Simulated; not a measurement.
Base system: PbI$_{2}$ in the CdI2 type structure (space group P-3m1, No. 164; a = 4.439 Å, c = 6.741 Å; layered). Axes: x lies along a and z along c of the hexagonal cell.

Now apply this change: biaxial strain −0.56 %, plane normal [001], relaxed out of plane (Cartesian); in-plane vectors clamped, the third vector and the atoms free.

Levels (PAW): PBEsol-D3(BJ) (420 eV, spin-orbit coupling left out); r2SCAN (500 eV, scalar-relativistic without spin-orbit coupling).

The geometry is relaxed with PBEsol-D3(BJ).

| Item | Result |
|---|---|
| PBEsol-D3(BJ) lowest conduction level above the VBM at special points | A 1.92 eV; Γ 2.29 eV; M 2.39 eV; L 2.59 eV |
| PBEsol-D3(BJ) gap character | direct at A |
| PBEsol-D3(BJ) width of the top valence band | 1.36 eV |

Problem. Predict the lowest conduction level above the VBM at special points, gap character and width of the top valence band from r2SCAN.

Solution. The lowest conduction level above the VBM at special points changes from A 1.92 eV; Γ 2.29 eV; M 2.39 eV; L 2.59 eV to A 2.43 eV; Γ 2.73 eV; M 2.84 eV; L 3.00 eV; the gap character is still direct at A; the width of the top valence band increases by 0.02 eV (1.36 eV → 1.38 eV).

Single points use the geometry relaxed with PBEsol-D3(BJ). With I and Pb present, leaving out spin-orbit coupling can change the band edges. Stability against distortions was not tested.
